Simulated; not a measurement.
We look at the energy of the reaction as written. Reaction: 2 Se (P3₁21) + W (bcc) → cell A. A negative value means that the right-hand side lies lower.

Cell A: a layer of WSe2 (P6₃/mmc), 3 atoms, hexagonal cell of 3.28 Å (9.3 Å²), symmetry P-6m2, 3.4 Å thick under 16 Å of vacuum, in-plane vectors held at the crystal's; planes from bottom to top: Se | W | Se; all atoms within 0.5 Å of the crystal's sites, so no reconstruction; spin state with PBE: run without spin, k-point mesh 10×10×1.
```xyz
3
Lattice="3.2791 0.0000 0.0000 -1.6395 2.8398 0.0000 0.0000 0.0000 19.0930" Properties=species:S:1:pos:R:3 pbc="T T T"
Se     0.0000     1.8932     7.8594
W      1.6395     0.9466     9.5465
Se     0.0000     1.8932    11.2336
```

Reference: Se (P3₁21), 3 atoms in the cell, k-point mesh 12×12×8 on the run's own vectors. Conventional cell: a = 4.066 Å, b = 4.066 Å, c = 5.130 Å, α = 90.00°, β = 90.00°, γ = 120.00°.

Reference: W (bcc, Im-3m), 1 atom in the cell; spin state with PBE: run without spin, k-point mesh 26×26×26 on the run's own vectors. Conventional cell: a = b = c = 3.1594 Å, α = β = γ = 90.00°.

Plane-wave PAW calculations with the program, its PAW set soft_1, cutoff 420 eV, 500 eV for r2SCAN. The structures are at rest with PBE+D3(BJ), within the held lattices; other levels are single points on them. HSE06 runs on coarser k-point meshes, mended by the PBE difference between the two meshes. Some cells are metallic or hold partly filled levels, where a hybrid on a coarse mesh is less sure. Neutral cells; Fermi-Dirac smearing of at most 0.10 eV in the solids, energies taken to zero width. The lattices are those relaxed with PBE+D3(BJ), so at other levels the solids can be strained, which adds to the spread. A dispersion term (D3(BJ), or D4 for r2SCAN) was computed beside these levels and is taken off wherever the name lacks it. Static lattices, no vibrational contributions. The runs are scalar-relativistic, without spin-orbit coupling. The d electrons get no Hubbard U.

Q: Predict the value from r2SCAN+D4.

A: -1.70 eV, for 2 Se (P3₁21) + W (bcc) → cell A.

Q: How does the value move with the functional?

A: 
```
Level       value (eV)  less r2SCAN+D4
----------  ----------  --------------
PBE              -1.73           -0.03
PBE+D3(BJ)       -1.33            0.37
r2SCAN           -1.86           -0.16
HSE06            -2.03           -0.33
```

The levels span 0.70 eV, from HSE06 (-2.03) to PBE+D3(BJ) (-1.33).
